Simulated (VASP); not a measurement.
BN: energy against the displacement of an atom

BN (zinc blende, F-43m, 5.869 Å³/atom and stress up to 0.28 GPa in the relaxed cell, cube axes along x, y and z) under a displacement u of the N atom at (0.902, 0.902, 0.902) Å, one of 2 in the cell, and of all its periodic images, along (1, 1, 1). PBEsol in VASP (plane waves, PAW), 600 eV, 14×14×14 Γ-centred mesh, Gaussian smearing 0.05 eV; the cell and the other atoms are held.

Here u stands for displacement and y for E less E0.

| displacement (Å) | E less E0 (meV/cell) |
|---|---|
| -0.180 | ? |
| -0.070 | 67.0 |
| -0.040 | 20.9 |
| -0.020 | 5.1 |
| 0.000 | 0.0 |
| 0.020 | 4.8 |
| 0.040 | 18.5 |
| 0.070 | 53.9 |

Fit y of the 7 rows that show it with a parabola. Least squares gives y = -0.01 - 73.84·u + 12336.0·u². Residuals (row less fit): 1.39, -1.78, -1.30, 0.01, 1.35, 1.73, -1.37; standard error 1.84 (degrees of freedom: 4). Twice the quadratic coefficient is the force constant of this zone-centre displacement, 24.7 ± 0.7 eV/Å².

Task: What does the fit predict for y at u = -0.180, and how far is the calculated value from it?

Result: y = -0.01 - 73.84 × (-0.18) + 12336.0 × (-0.18)² = 412.97 meV/cell. The calculation gives 513.9 meV/cell, 100.93 meV/cell above the prediction (19.6 % of the range of y in the table). The row lies outside the fitted rows, so this is an extrapolation. From the scatter of the fitted rows alone, a prediction at this place has a standard error of 11.43 meV/cell, so the miss is 8.8 times that.

A polynomial of degree 3 through the 12 other runs of the series gives 511.4 there, so most of the miss is curvature that the fit leaves out. Rows are the converged runs of the series near zero and its far end, less any whose ions stayed unrelaxed beside relaxed ones; series whose fitted rows scatter by over a few per cent of the range, as at a crossing or softening among them, aren't shown in this form. Most that stay on the fit to the last digits aren't either.
